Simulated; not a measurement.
## Step by step: formation energy of NiC (rock salt, Fm-3m) from the elements

Subject: the formation energy of NiC (rock salt, Fm-3m) from the elements. Reaction: C (graphite) + Ni (fcc) → NiC (rock salt). A negative value means that the right-hand side lies lower. The value is per atom of the solid.

NiC (rock salt, Fm-3m), 2 atoms in the cell; this is a structure built by hand that this text hasn't matched to a measured one; spin state with PBE: no moments. Conventional cell: a = b = c = 4.036 Å, α = β = γ = 90.00°.

Ni (fcc, Fm-3m), 1 atom in the cell; spin state with PBE: net moment 0.6 μB a cell.

Setting: static, neutral cells (PAW) whose structures rest at the PBE+D3(BJ) level. The program runs with its default PAW set. Other levels take these structures. The lattices are those relaxed with PBE+D3(BJ), so at other levels the solids can be strained, which adds to the spread. The r2SCAN runs included a D4 dispersion term, which is taken off here; the RPBE runs had none. No search over spin orders was made beyond those shown.

Total energies of the cells in eV, at zero smearing width. They compare only within one column; the weights balance every element.

| cell | atoms | weight | r2SCAN | RPBE |
|---|---|---|---|---|
| NiC (rock salt) | 2 | +4 | -6094.90246 | -6094.72715 |
| C (graphite) | 4 | −1 | -1006.66207 | -1008.87576 |
| Ni (fcc) | 1 | −4 | -5845.29012 | -5844.71224 |

r2SCAN: 4 × (-6094.90246) − (-1006.66207) − 4 × (-5845.29012) = 8.213 eV; dividing by 8 atoms gives 1.03 eV/atom.

RPBE: 4 × (-6094.72715) − (-1008.87576) − 4 × (-5844.71224) = 8.816 eV; dividing by 8 atoms gives 1.10 eV/atom.

What follows from the r2SCAN value: A formula unit of NiC has 2 atoms, so it forms with 1.0266 × 2 = 2.053 eV, or 198.1 kJ/mol at 96.485 kJ/mol per eV.
